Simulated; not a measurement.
Step 4 of a relaxation of a melt-quenched model of amorphous In24O38Ti. It is a model cell: composition and starting density were chosen by hand, and all elements were melted together.

```
CELL_PARAMETERS angstrom
      9.56447     0.00000     0.00000
      0.00000     9.56447     0.00000
      0.00000     0.00000     9.56447
ATOMIC_POSITIONS crystal
  In 0.79193 0.62808 0.74320
  In 0.69521 0.59916 0.39162
  In 0.00706 0.93294 0.73789
  In 0.42098 0.38466 0.42229
  In 0.17344 0.91525 0.45611
  In 0.36240 0.02276 0.85297
  In 0.83901 0.28514 0.87097
  In 0.30009 0.62850 0.23007
  In 0.21176 0.67638 0.83479
  In 0.84906 0.39785 0.17027
  In 0.16789 0.26355 0.67356
  In 0.08951 0.04377 0.04938
  In 0.74103 0.97268 0.03665
  In 0.20907 0.38286 0.00309
  In 0.94264 0.68919 0.05635
  In 0.53674 0.27058 0.12334
  In 0.46431 0.42673 0.76219
  In 0.45317 0.75648 0.59584
  In 0.07000 0.60236 0.49658
  In 0.45009 0.96301 0.22059
  In 0.56349 0.61841 0.01576
  In 0.13790 0.24547 0.30761
  In 0.84246 0.96803 0.39096
  In 0.52682 0.08877 0.53266
  O  0.18567 0.38673 0.48032
  O  0.03696 0.06460 0.37224
  O  0.25478 0.06889 0.19382
  O  0.40149 0.92168 0.43713
  O  0.94397 0.27496 0.67869
  O  0.62750 0.47885 0.18432
  O  0.04392 0.26923 0.10615
  O  0.16291 0.60359 0.04472
  O  0.22044 0.18597 0.89211
  O  0.14391 0.72807 0.33533
  O  0.89427 0.47966 0.96831
  O  0.41116 0.26376 0.62211
  O  0.44972 0.60412 0.41243
  O  0.72917 0.74639 0.95227
  O  0.19410 0.89260 0.90515
  O  0.43474 0.75913 0.12386
  O  0.89678 0.05887 0.88339
  O  0.95677 0.84482 0.53786
  O  0.29880 0.40082 0.22312
  O  0.87709 0.60505 0.26154
  O  0.64626 0.39692 0.47745
  O  0.51919 0.05383 0.01982
  O  0.22408 0.45333 0.78458
  O  0.17956 0.04273 0.64430
  O  0.44267 0.40521 0.97876
  O  0.98164 0.72321 0.81801
  O  0.50281 0.95496 0.70740
  O  0.68529 0.42470 0.77503
  O  0.22575 0.72603 0.61571
  O  0.74209 0.12251 0.52599
  O  0.66964 0.72201 0.57646
  O  0.48993 0.18962 0.32561
  O  0.88229 0.52717 0.56123
  O  0.74663 0.21887 0.06861
  O  0.93854 0.90142 0.12521
  O  0.44841 0.64701 0.80720
  O  0.67547 0.92887 0.25578
  O  0.91188 0.31590 0.36518
  Ti 0.81740 0.31700 0.52494
```

Level of theory: PBE, scalar-relativistic without spin-orbit coupling (plane waves to 420 eV, PAW). Sampling: the zone centre alone; Fermi-Dirac width 0.02 eV; no spin polarisation.

Give the forces on the atoms.


```json
[
 {"atom": "In1", "Fx": "-0.09", "Fy": "-0.05", "Fz": "0.08"},
 {"atom": "In2", "Fx": "-0.15", "Fy": "0.06", "Fz": "-0.02"},
 {"atom": "In3", "Fx": "0.08", "Fy": "-0.01", "Fz": "0.06"},
 {"atom": "In4", "Fx": "0.00", "Fy": "-0.08", "Fz": "0.01"},
 {"atom": "In5", "Fx": "0.09", "Fy": "0.03", "Fz": "0.00"},
 {"atom": "In6", "Fx": "0.10", "Fy": "0.01", "Fz": "0.00"},
 {"atom": "In7", "Fx": "-0.09", "Fy": "0.02", "Fz": "-0.04"},
 {"atom": "In8", "Fx": "0.04", "Fy": "-0.01", "Fz": "-0.03"},
 {"atom": "In9", "Fx": "0.05", "Fy": "-0.05", "Fz": "0.04"},
 {"atom": "In10", "Fx": "-0.03", "Fy": "-0.04", "Fz": "-0.05"},
 {"atom": "In11", "Fx": "0.05", "Fy": "0.04", "Fz": "0.00"},
 {"atom": "In12", "Fx": "0.08", "Fy": "0.03", "Fz": "-0.08"},
 {"atom": "In13", "Fx": "-0.03", "Fy": "0.00", "Fz": "0.04"},
 {"atom": "In14", "Fx": "0.05", "Fy": "0.05", "Fz": "0.00"},
 {"atom": "In15", "Fx": "0.02", "Fy": "0.03", "Fz": "-0.10"},
 {"atom": "In16", "Fx": "-0.01", "Fy": "0.02", "Fz": "0.03"},
 {"atom": "In17", "Fx": "-0.01", "Fy": "-0.02", "Fz": "-0.01"},
 {"atom": "In18", "Fx": "0.00", "Fy": "-0.01", "Fz": "0.05"},
 {"atom": "In19", "Fx": "0.07", "Fy": "0.10", "Fz": "-0.04"},
 {"atom": "In20", "Fx": "-0.06", "Fy": "0.01", "Fz": "0.00"},
 {"atom": "In21", "Fx": "-0.05", "Fy": "-0.04", "Fz": "-0.01"},
 {"atom": "In22", "Fx": "0.04", "Fy": "0.00", "Fz": "-0.04"},
 {"atom": "In23", "Fx": "0.01", "Fy": "0.02", "Fz": "-0.05"},
 {"atom": "In24", "Fx": "-0.01", "Fy": "-0.01", "Fz": "0.00"},
 {"atom": "O25", "Fx": "0.00", "Fy": "-0.01", "Fz": "0.03"},
 {"atom": "O26", "Fx": "-0.03", "Fy": "-0.05", "Fz": "0.01"},
 {"atom": "O27", "Fx": "-0.06", "Fy": "-0.05", "Fz": "0.01"},
 {"atom": "O28", "Fx": "-0.01", "Fy": "-0.02", "Fz": "-0.03"},
 {"atom": "O29", "Fx": "-0.09", "Fy": "-0.02", "Fz": "-0.05"},
 {"atom": "O30", "Fx": "0.07", "Fy": "0.05", "Fz": "0.04"},
 {"atom": "O31", "Fx": "-0.03", "Fy": "0.00", "Fz": "0.01"},
 {"atom": "O32", "Fx": "-0.01", "Fy": "0.02", "Fz": "0.00"},
 {"atom": "O33", "Fx": "-0.02", "Fy": "-0.03", "Fz": "0.02"},
 {"atom": "O34", "Fx": "-0.05", "Fy": "0.00", "Fz": "0.03"},
 {"atom": "O35", "Fx": "0.05", "Fy": "0.01", "Fz": "0.05"},
 {"atom": "O36", "Fx": "0.01", "Fy": "0.04", "Fz": "0.01"},
 {"atom": "O37", "Fx": "-0.01", "Fy": "0.00", "Fz": "0.00"},
 {"atom": "O38", "Fx": "0.07", "Fy": "0.02", "Fz": "-0.01"},
 {"atom": "O39", "Fx": "-0.09", "Fy": "-0.01", "Fz": "-0.03"},
 {"atom": "O40", "Fx": "0.00", "Fy": "0.02", "Fz": "0.02"},
 {"atom": "O41", "Fx": "-0.03", "Fy": "-0.01", "Fz": "0.02"},
 {"atom": "O42", "Fx": "-0.02", "Fy": "0.04", "Fz": "-0.06"},
 {"atom": "O43", "Fx": "-0.01", "Fy": "-0.02", "Fz": "-0.03"},
 {"atom": "O44", "Fx": "0.05", "Fy": "0.05", "Fz": "-0.07"},
 {"atom": "O45", "Fx": "0.19", "Fy": "-0.08", "Fz": "0.08"},
 {"atom": "O46", "Fx": "-0.03", "Fy": "0.00", "Fz": "-0.03"},
 {"atom": "O47", "Fx": "0.03", "Fy": "-0.08", "Fz": "-0.01"},
 {"atom": "O48", "Fx": "0.00", "Fy": "0.04", "Fz": "0.00"},
 {"atom": "O49", "Fx": "0.01", "Fy": "0.02", "Fz": "0.01"},
 {"atom": "O50", "Fx": "-0.05", "Fy": "-0.02", "Fz": "0.03"},
 {"atom": "O51", "Fx": "0.00", "Fy": "0.00", "Fz": "-0.04"},
 {"atom": "O52", "Fx": "0.02", "Fy": "0.05", "Fz": "-0.01"},
 {"atom": "O53", "Fx": "0.01", "Fy": "0.04", "Fz": "0.01"},
 {"atom": "O54", "Fx": "0.07", "Fy": "0.13", "Fz": "-0.01"},
 {"atom": "O55", "Fx": "0.01", "Fy": "0.00", "Fz": "-0.08"},
 {"atom": "O56", "Fx": "-0.01", "Fy": "0.01", "Fz": "0.04"},
 {"atom": "O57", "Fx": "-0.08", "Fy": "-0.17", "Fz": "0.01"},
 {"atom": "O58", "Fx": "0.04", "Fy": "0.00", "Fz": "-0.07"},
 {"atom": "O59", "Fx": "-0.03", "Fy": "-0.06", "Fz": "0.07"},
 {"atom": "O60", "Fx": "-0.01", "Fy": "0.01", "Fz": "-0.01"},
 {"atom": "O61", "Fx": "0.06", "Fy": "0.04", "Fz": "-0.07"},
 {"atom": "O62", "Fx": "-0.05", "Fy": "0.01", "Fz": "-0.01"},
 {"atom": "Ti63", "Fx": "-0.10", "Fy": "-0.09", "Fz": "0.26"}
]
```
(forces in eV/Å)
